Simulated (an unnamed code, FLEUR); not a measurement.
An unnamed-code input for a self-consistent single point of BaSn (Cmcm, 4 atoms in the cell) (DFT, PBEsol, plane waves, PAW files made with PBE):

Unnamed-code input:
```yaml
crystal:
  lattice:
    - [2.683065, -6.362910, 0.000000]
    - [2.683065, 6.362910, 0.000000]
    - [0.000000, 0.000000, 4.715140]
  atoms:
    - { symbol: Ba, position: [0.135580, 0.864420, 0.250000] }
    - { symbol: Ba, position: [0.864420, 0.135580, 0.750000] }
    - { symbol: Sn, position: [0.427940, 0.572060, 0.250000] }
    - { symbol: Sn, position: [0.572060, 0.427940, 0.750000] }
kpoints:
  mp_grid:
    grid: [5, 5, 5]
hamiltonian:
  xc: pbesol
  pseudopotentials:
    paw: { folder: ./paw }
    kind: paw
scf:
  occupations:
    method: fermi_dirac
    width: 0.05
output:
  forces: true
  eigenvalues: true
  stress: true
```

### Question
Give the FLEUR input for the same structure, mesh, smearing and functional.

### Answer
This is the input that was run; spellings and numerical settings could be chosen otherwise.

Input of the input generator:

```
BaSn
&input film=f /
5.0702580246 -12.0241572556 0.0000000000
5.0702580246 12.0241572556 0.0000000000
0.0000000000 0.0000000000 8.9103232393
1.0
1.0 1.0 1.0

4
56 0.1355800000 0.8644200000 0.2500000000
56 0.8644200000 0.1355800000 0.7500000000
50 0.4279400000 0.5720600000 0.2500000000
50 0.5720600000 0.4279400000 0.7500000000

&comp jspins=1 /
&exco xctyp='PBEs' /
&kpt div1=5 div2=5 div3=5 /
&end /
```

```xml
<?xml version="1.0" encoding="UTF-8" standalone="no"?>
<fleurInput fleurInputVersion="0.39">
   <comment>
      BaSn                                                                                                
   </comment>
   <calculationSetup>
      <cutoffs Kmax="3.8" Gmax="11.4" GmaxXC="11.4" numbands="0"/>
      <scfLoop itmax="60" minDistance="0.00001" maxIterBroyd="15" imix="Anderson" alpha="0.05" precondParam="0.0" spinf="2.0"/>
      <coreElectrons ctail="T" frcor="F" kcrel="0" coretail_lmax="0"/>
      <xcFunctional name="PBEs" relativisticCorrections="F"/>
      <magnetism jspins="1"/>
      <soc l_soc="F" theta="0.0" phi="0.0" spav="F"/>
      <expertModes spex="0" secvar="F"/>
      <geometryOptimization l_f="T" forcealpha="1.0" forcemix="BFGS" epsdisp="0.00001" epsforce="0.00001"/>
      <ldaU l_linMix="F" mixParam="0.05" spinf="1.0"/>
   </calculationSetup>
   <cell>
      <bzIntegration valenceElectrons="48.0" mode="hist" fermiSmearingEnergy="0.00183747">
         <kPointListSelection listName="default-1"/>
         <!-- k-points included here -->
         <xi:include xmlns:xi="http://www.w3.org/2001/XInclude" href="kpts.xml"> </xi:include>
      </bzIntegration>
      <!-- symmetry operations included here -->
      <xi:include xmlns:xi="http://www.w3.org/2001/XInclude" href="sym.xml"> </xi:include>
      <bulkLattice scale="1.0">
         <bravaisMatrix>
            <row-1>    5.0702580246000002   -12.0241572556000005     0.0000000000000000</row-1>
            <row-2>    5.0702580246000002    12.0241572556000005     0.0000000000000000</row-2>
            <row-3>    0.0000000000000000     0.0000000000000000     8.9103232393000003</row-3>
         </bravaisMatrix>
      </bulkLattice>
   </cell>
   <atomSpecies>
      <species name="Barium (Ba)" element="Ba" atomicNumber="56">
         <mtSphere radius="2.68" gridPoints="925" logIncrement="0.014"/>
         <atomicCutoffs lmax="10" lnonsphr="8"/>
         <electronConfig flipSpins="F">
            <coreConfig>(1s1/2) (2s1/2) (2p1/2) (2p3/2) (3s1/2) (3p1/2) (3p3/2) (4s1/2) (3d3/2) (3d5/2) (4p1/2) (4p3/2) (4d3/2) (4d5/2)</coreConfig>
            <valenceConfig>(5s1/2) (5p1/2) (5p3/2) (6s1/2)</valenceConfig>
         </electronConfig>
         <energyParameters s="6" p="6" d="5" f="4"/>
         <lo type="SCLO" l="0" n="5" eDeriv="0"/>
         <lo type="SCLO" l="1" n="5" eDeriv="0"/>
      </species>
      <species name="Tin (Sn)" element="Sn" atomicNumber="50">
         <mtSphere radius="2.63" gridPoints="909" logIncrement="0.014"/>
         <atomicCutoffs lmax="10" lnonsphr="8"/>
         <electronConfig flipSpins="F">
            <coreConfig>(1s1/2) (2s1/2) (2p1/2) (2p3/2) (3s1/2) (3p1/2) (3p3/2) (4s1/2) (3d3/2) (3d5/2) (4p1/2) (4p3/2)</coreConfig>
            <valenceConfig>(5s1/2) (4d3/2) (4d5/2) (5p1/2) (5p3/2)</valenceConfig>
            <stateOccupation state="(5p1/2)" spinUp="0.3333333333333" spinDown="0.3333333333333"/>
            <stateOccupation state="(5p3/2)" spinUp="0.6666666666667" spinDown="0.6666666666667"/>
         </electronConfig>
         <energyParameters s="5" p="5" d="5" f="4"/>
         <lo type="SCLO" l="2" n="4" eDeriv="0"/>
      </species>
   </atomSpecies>
   <atomGroups>
      <atomGroup species="Barium (Ba)">
         <relPos label="                   1">.1355800000 -.1355800000 1.000/4.000</relPos>
         <relPos label="                   2">-.1355800000 .1355800000 -1.000/4.000</relPos>
         <force calculate="T" relaxXYZ="TTT"/>
      </atomGroup>
      <atomGroup species="Tin (Sn)">
         <relPos label="                   3">.4279400000 -.4279400000 1.000/4.000</relPos>
         <relPos label="                   4">-.4279400000 .4279400000 -1.000/4.000</relPos>
         <force calculate="T" relaxXYZ="TTT"/>
      </atomGroup>
   </atomGroups>
   <output dos="F" band="F" slice="F">
      <checks vchk="F" cdinf="F"/>
      <bandDOS minEnergy="-.5*Htr" maxEnergy="0.5*Htr" sigma="0.015" storeEVData="T"/>
      <vacuumDOS vacdos="F" integ="F" star="F" nstars="0" locx1="0.0" locy1="0.0" locx2="0.0" locy2="0.0" nstm="0" tworkf="0.0"/>
      <unfoldingBand unfoldBand="F" supercellX="1" supercellY="1" supercellZ="1"/>
      <plotting iplot="0" polar="F">
         <plot TwoD="T" vec1="  1.0  0.0  0.0" vec2="  0.0  1.0  0.0" vec3="  0.0  0.0  1.0" zero="  0.0  0.0  0.0" file="plot"/>
      </plotting>
      <chargeDensitySlicing numkpt="0" minEigenval="0.0" maxEigenval="0.0" nnne="0" pallst="F"/>
      <specialOutput eonly="F"/>
      <magneticCircularDichroism mcd="F" energyLo="-10.0" energyUp="0.0"/>
   </output>
  <!-- We include the file relax.xml here to enable relaxations (see documentation) -->
  <xi:include xmlns:xi="http://www.w3.org/2001/XInclude" href="relax.xml"> <xi:fallback/> </xi:include>
</fleurInput>
```

Basis settings and potentials, where a program has them, do not carry over. This input uses DFT, PBEsol, all-electron FLAPW (FLEUR), scalar-relativistic valence.

The starting cell comes from a database of computed structures (which also holds hypothetical and non-ambient phases and stackings), without a prior relaxation at this level.
